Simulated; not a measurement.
# Response to strain in Sr

Take Sr in the fcc (Cu type) structure (space group Fm-3m, No. 225; a = 5.923 Å) as the base. Axes: x, y, z lie along the cube axes.

Strains are applied to the cell and any free atomic positions relax; under biaxial strain the out-of-plane vector relaxes too; under stress the whole cell relaxes.

Levels (PAW): PBEsol (420 eV, without spin-orbit coupling); r2SCAN (500 eV, scalar-relativistic without spin-orbit coupling).

Pressures by level, all at the geometries relaxed with PBEsol:

```csv
case,PBEsol,r2SCAN
base,0.0 GPa,1.2 GPa
"biaxial strain −1.14 %, plane normal [001], relaxed out of plane",0.1 GPa,…
"biaxial strain +2.16 %, plane normal [110], relaxed out of plane",-0.4 GPa,0.7 GPa
"biaxial strain +0.88 %, plane normal [111], relaxed out of plane",-0.2 GPa,1.0 GPa
"uniaxial stress, 1 GPa tension along x",-0.3 GPa,0.7 GPa
"uniaxial stress, 0.5 GPa tension along x",-0.2 GPa,1.0 GPa
```

What belongs in the blanks?


- biaxial strain −1.14 %, plane normal [001], relaxed out of plane, r2SCAN: 1.3 GPa

A biaxial case was relaxed in a doubled cell and then solved in the primitive one. Single points use the geometry relaxed with PBEsol. Their cutoffs differ, which shifts pressures a little. Stability under load was not tested beyond the relaxation.
